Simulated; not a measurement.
Starting structure for a constructed model of the (0001) surface of hcp Ti, a pseudomorphic layer of W in the host's stacking (bottom of the slab: a bare face, its two planes held).

```yaml
crystal:
  lattice:
    - [2.93864, 0.00000, 0.00000]
    - [-1.46932, 2.54493, 0.00000]
    - [0.00000, 0.00000, 31.00000]
  atoms:
    - { symbol: Ti, position: [0.66667, 0.33333, 0.26604] }
    - { symbol: Ti, position: [0.33333, 0.66667, 0.34106] }
    - { symbol: Ti, position: [0.66667, 0.33333, 0.41608] }
    - { symbol: Ti, position: [0.33333, 0.66667, 0.49111] }
    - { symbol: Ti, position: [0.66667, 0.33333, 0.56613] }
    - { symbol: Ti, position: [0.33333, 0.66667, 0.64116] }
    - { symbol: W, position: [0.66667, 0.33333, 0.73396] }
```

All values below come from PBE (plane waves to 420 eV, PAW).

Model: 7-atom slab, 14.5 Å thick at the start, 15x15x1 mesh, Fermi-Dirac 0.1 eV, dipole correction, 2 atoms held, the rest relaxed; symmetry of the start imposed; no spin, no spin-orbit, no U. Held atoms (counted from 1): 1, 2.

Problem. Which atoms move most when this structure relaxes, how far, and what energy is gained?

Solution. the energy falls by 0.62 eV. It is one candidate, not shown to be the stable structure of the face. Moves over a fifth of the largest (Å, atoms counted from 1):

```tsv
atom	Δx	Δy	Δz
W7	0.00	0.00	-0.56
```

Path of the relaxation:

```csv
step,E − E_final (eV),largest force component (eV/Å)
1,0.615,1.616
2,0.165,1.064
3,0.016,0.226
4,0.007,0.221
5,0.000,0.010
6,0.000,0.010
```
